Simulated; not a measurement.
**(Al,Ga)N: Al₁₃Ga₅N₁₈**

A 72-atom cell of (Al,Ga)N started in the wurtzite structure, site fractions Al 0.722, Ga 0.278, short-range order +0.01 in the first shell of the mixed sites (0 is random, a negative value favours unlike neighbours), space group P1 at the end.

The mixing enthalpy is taken against the end members in the wurtzite type, relaxed in the same cell and mesh.

All values below come from PBE (plane waves to 420 eV, PAW). Spin–orbit coupling is left out; PBE gaps are too small against experiment. Its k-point mesh 2×2×2, Fermi–Dirac width 0.01 eV.

The volume per atom is 10.95 Å³, the Al–N bonds is 1.909 Å on average, from 1.891 to 1.928 (104) and the Ga–N bonds is 1.962 Å on average, from 1.939 to 1.975 (40). The mixing enthalpy per site of the mixed sublattice comes out as 9 meV, the departure of the mean lattice parameter from Vegard's line is under 0.15 %, inside the noise of the relaxations and the PBE gap over the mesh and listed points off it is 3.28 eV. The gap bowing from this cell (PBE) is 0.6 eV.

```yaml
crystal:
  lattice:
    - [9.46059, 0.00057, -0.00019]
    - [-4.72980, 8.19279, 0.00043]
    - [-0.00021, 0.00041, 10.17456]
  atoms:
    - { symbol: Al, position: [0.11168, 0.22158, 0.99902] }
    - { symbol: Ga, position: [0.11113, 0.22048, 0.49973] }
    - { symbol: Al, position: [0.10992, 0.55523, 0.99896] }
    - { symbol: Ga, position: [0.10930, 0.55636, 0.49955] }
    - { symbol: Al, position: [0.11139, 0.88954, 0.99896] }
    - { symbol: Al, position: [0.11256, 0.88981, 0.49889] }
    - { symbol: Al, position: [0.44428, 0.22119, 0.99988] }
    - { symbol: Al, position: [0.44486, 0.22076, 0.49729] }
    - { symbol: Al, position: [0.44466, 0.55575, 0.99797] }
    - { symbol: Ga, position: [0.44559, 0.55540, 0.50105] }
    - { symbol: Al, position: [0.44502, 0.89020, 0.99897] }
    - { symbol: Al, position: [0.44456, 0.89143, 0.49884] }
    - { symbol: Al, position: [0.77679, 0.22265, 0.99990] }
    - { symbol: Al, position: [0.77580, 0.22252, 0.49746] }
    - { symbol: Al, position: [0.77831, 0.55522, 0.99897] }
    - { symbol: Al, position: [0.77784, 0.55413, 0.49892] }
    - { symbol: Al, position: [0.77772, 0.88836, 0.99783] }
    - { symbol: Ga, position: [0.77815, 0.88928, 0.50087] }
    - { symbol: Al, position: [0.22334, 0.11077, 0.24761] }
    - { symbol: Al, position: [0.22307, 0.11072, 0.75016] }
    - { symbol: Ga, position: [0.22142, 0.44364, 0.24621] }
    - { symbol: Al, position: [0.22182, 0.44425, 0.75286] }
    - { symbol: Al, position: [0.22256, 0.77923, 0.24767] }
    - { symbol: Ga, position: [0.22279, 0.77883, 0.75048] }
    - { symbol: Al, position: [0.55561, 0.11191, 0.24849] }
    - { symbol: Al, position: [0.55566, 0.11153, 0.74873] }
    - { symbol: Al, position: [0.55597, 0.44262, 0.24777] }
    - { symbol: Ga, position: [0.55597, 0.44320, 0.75053] }
    - { symbol: Ga, position: [0.55538, 0.77879, 0.24754] }
    - { symbol: Al, position: [0.55497, 0.77864, 0.75158] }
    - { symbol: Al, position: [0.88872, 0.11210, 0.24663] }
    - { symbol: Ga, position: [0.88832, 0.11231, 0.75175] }
    - { symbol: Al, position: [0.88748, 0.44337, 0.24771] }
    - { symbol: Al, position: [0.88762, 0.44363, 0.75018] }
    - { symbol: Ga, position: [0.89002, 0.77741, 0.24841] }
    - { symbol: Al, position: [0.88969, 0.77722, 0.75015] }
    - { symbol: N, position: [0.10862, 0.21580, 0.18673] }
    - { symbol: N, position: [0.11663, 0.22480, 0.69370] }
    - { symbol: N, position: [0.10759, 0.55863, 0.18717] }
    - { symbol: N, position: [0.10804, 0.54998, 0.69355] }
    - { symbol: N, position: [0.11667, 0.89197, 0.18633] }
    - { symbol: N, position: [0.10865, 0.89208, 0.68746] }
    - { symbol: N, position: [0.44451, 0.22172, 0.18856] }
    - { symbol: N, position: [0.44140, 0.21631, 0.68622] }
    - { symbol: N, position: [0.44786, 0.55293, 0.18512] }
    - { symbol: N, position: [0.44167, 0.55816, 0.69480] }
    - { symbol: N, position: [0.44198, 0.89268, 0.18654] }
    - { symbol: N, position: [0.45013, 0.89210, 0.68747] }
    - { symbol: N, position: [0.77699, 0.22226, 0.18838] }
    - { symbol: N, position: [0.77481, 0.22525, 0.68642] }
    - { symbol: N, position: [0.77521, 0.55004, 0.18652] }
    - { symbol: N, position: [0.78337, 0.55808, 0.68751] }
    - { symbol: N, position: [0.78077, 0.89376, 0.18514] }
    - { symbol: N, position: [0.77519, 0.88371, 0.69460] }
    - { symbol: N, position: [0.22512, 0.10825, 0.43593] }
    - { symbol: N, position: [0.22304, 0.11107, 0.93873] }
    - { symbol: N, position: [0.22215, 0.44459, 0.43819] }
    - { symbol: N, position: [0.22167, 0.44423, 0.94123] }
    - { symbol: N, position: [0.22516, 0.78351, 0.43708] }
    - { symbol: N, position: [0.22246, 0.77813, 0.94401] }
    - { symbol: N, position: [0.55555, 0.11103, 0.43735] }
    - { symbol: N, position: [0.55576, 0.11161, 0.93796] }
    - { symbol: N, position: [0.55835, 0.44157, 0.43728] }
    - { symbol: N, position: [0.55573, 0.44353, 0.94409] }
    - { symbol: N, position: [0.55272, 0.78059, 0.44024] }
    - { symbol: N, position: [0.55510, 0.77833, 0.93990] }
    - { symbol: N, position: [0.88608, 0.11393, 0.43534] }
    - { symbol: N, position: [0.88859, 0.11190, 0.94510] }
    - { symbol: N, position: [0.88310, 0.44155, 0.43579] }
    - { symbol: N, position: [0.88813, 0.44371, 0.93874] }
    - { symbol: N, position: [0.89181, 0.77492, 0.44214] }
    - { symbol: N, position: [0.88939, 0.77725, 0.93916] }
```
